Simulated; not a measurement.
A self-consistent single point of MnS (Fm-3m, 2 atoms in the cell) with the unnamed code.

Method of the run: PBE, harder PAW files (source: dft) (plane waves; the unnamed code).

```yaml
crystal:
  lattice:
    - [0.00000, 2.61180, 2.61180]
    - [2.61180, 0.00000, 2.61180]
    - [2.61180, 2.61180, 0.00000]
  atoms:
    - { symbol: Mn, position: [0.00000, 0.00000, 0.00000], spin: 4.0 }
    - { symbol: S, position: [0.50000, 0.50000, 0.50000] }
```
(The spins are starting values, not results.)

Reference input (self-consistent single point, DFT, PBE, plane waves, harder PAW files (source: dft)): basis.ecutwfc = 720 eV; kpoints.mp_grid.grid = 9 9 9; hamiltonian.xc = pbe; hamiltonian.pseudopotentials = {kind: paw, source: dft}; magnetization.spin_polarized = true; scf.occupations.method = cold; scf.occupations.width = 0.05 eV. This run's input differs from it in these lines:

Unnamed-code input:
```diff
@@ -13,3 +13,3 @@
   mp_grid:
-    grid: [9, 9, 9]
+    grid: [10, 10, 10]
 hamiltonian:
@@ -24,3 +24,3 @@
     method: cold
-    width: 0.05
+    width: 0.1
 output:
```

Output (repeated stretches shortened):

```
SCF iter   1: F=—  HF=-4801.852029 eV  |F-HF|=—  |Δ(HF+E_count)|=         —  Δρ=7.55e-2 (↑7.55e-2 ↓1.63e-2)  dr2=2.28e0  dr2_m=4.34e-1  M=4.502 μB ∫|m|=4.503 μB  β_m=0.30  ethr=3.10e-3  ⟨swp⟩=6.2  Hψ=9745  notcnv=0
Mixer restart at iter 1: flushing history
all-band conjugate gradients solve this SCF's bands
preconditioner: auto → Kerker (q_TF=auto, 2.498 Å⁻¹)
spin=Collinear: Kerker preconditioning applied to the charge; magnetization (m = ρ↑ − ρ↓) channel mixes plain (no charge-response kernel on spin).
   [... lines left out ...]
SCF iter  10: F=—  HF=-4801.816010 eV  |F-HF|=—  |Δ(HF+E_count)|=   4.41e-7  S|Δr|=    0.00e0  Δρ=1.55e-5 (↑1.55e-5 ↓1.17e-5)  dr2=2.28e-7  dr2_m=8.55e-9  M=4.770 μB ∫|m|=4.770 μB  β_m=0.89  ethr=8.56e-9  ⟨swp⟩=2.1  Hψ=2356  notcnv=0  defer=144
SCF iter  11: F=-4801.816010 eV  HF=-4801.816010 eV  |F-HF|=9.89e-9  |Δ(HF+E_count)|=   8.22e-8  S|Δr|=    0.00e0  Δρ=5.07e-6 (↑5.07e-6 ↓3.39e-6)  dr2=1.38e-8  dr2_m=1.77e-9  M=4.770 μB ∫|m|=4.770 μB  ethr=4.76e-10  ⟨swp⟩=7.2  Hψ=6901  notcnv=0
SCF 1 converged in 11 iterations: F = -4801.816010 eV  dr2 = 1.38e-8
Stability not checked (fill_not_monotonic)
Magnetization: 4.7697 μB (12.8849 up, 8.1151 down)
Absolute magnetization: 4.7698 μB (∫|ρ↑−ρ↓|, with the PAW one-centre terms)
Spin contamination: 0.0280 ħ² per cell (⟨S²⟩ above its minimum at these occupations)
Per-site moments (μB) at R_I (Å): [(4.250769633500102, 1.0773675000000003), (0.1585858933876957, 1.0773675000000003)]
Free energy (F): -4801.816010 eV
Internal energy: -4801.818154 eV  (E = F + TS)
E sigma→0 (E₀):  -4801.816725 eV
Entropy (-TS):   0.002144 eV (1.072 meV/atom)
Fermi energy:    10.536426 eV
   [... lines left out ...]
  atom   2  S     -0.00000000     0.00000000     0.00000000
--- Stress (GPa, compression-positive) ---
       -2.870207       0.000000       0.000000
       -0.000000      -2.870207       0.000000
        0.000000      -0.000000      -2.870207
  P = ⅓ Tr σ = -2.8702 GPa (-28.702 kbar)
  The stress holds the Pulay correction. Without it, at fixed plane waves, as pw.x and ABINIT print it: P = -2.8904 GPa
```

The run converged in 11 iterations. Against the reference run the free energy stays essentially unchanged (within 1 meV/atom), the pressure goes from -3.44 to -2.87 GPa and the size of the net moment hardly changes (2.36 to 2.38 μB/atom).

The starting cell comes from a database of published, mostly measured structures (it also holds non-ambient and calculated ones), without a prior relaxation at this level. With one magnetic atom in the cell only a parallel order is possible, and the run gives a ferromagnetic metal. Real rocksalt MnS is an antiferromagnetic insulator at low temperature, so the pressure and moment here are not those of its ground state. The unnamed code's pressure includes its estimate of the finite-basis (Pulay) stress.
